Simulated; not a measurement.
**CH3 on the 1x1 (0001) surface of beta Si3N4 (cut with top plane 4 N + 3 Si), one in a 1x1 cell, started at the site 'top Si'**

Host crystal: beta Si3N4, with a band gap (PBE, scalar-relativistic without spin-orbit coupling).

These are r2SCAN, at the PBE geometry and the start's symmetry (plane waves to 500 eV, PAW) values and carry that method's errors.

Slab: 46 atoms, 7.8 Å thick at the start under the adsorbate (thin: gaps and levels are the slab's own); k 3x3x1, smearing 0.01 eV, dipole-corrected; single point; no symmetry held, on the structure that PBE left; spin-polarised, ending with about 1.0 μB a cell, a value that depends on the mesh; orders that need a larger cell were not tried, no spin-orbit, no U, no dispersion correction. Its gap by band count is narrow, 0.07 eV on this mesh, and the smearing reaches across it. The program's check for a lower electronic state was not made. At the end it is bonded to Si. In PBE it is, or lies within 0.03 eV of, the lowest of the starts that converged; the order may differ at this level.

```
Item                                                                                                                                                               Value
--------------------------------------------------------------------------------------  --------------------------------------------------------------------------------
adsorption energy against CH4(g) − ½ H2(g) at the same level                                                                                                    0.000 eV
change of the step from the bottom to the top vacuum level, against the clean slab                                                                              -0.30 eV
height of the binding atom over the mean of the host atoms within 0.3 Å of the top one                                                                           1.646 Å
nearest host atoms of the binding atom                                                                                            Si at 1.86 Å, N at 2.91 Å, N at 2.96 Å
caution                                                                                 the clean host was not checked against rearrangement in a larger or rattled cell
note                                                                                                     in the relaxation the adsorbate left its starting site by 1.2 Å
cost                                                                                                                                        very roughly 11 core-minutes
```

A negative adsorption energy means that the adsorbate is more stable on the surface than in its reference.
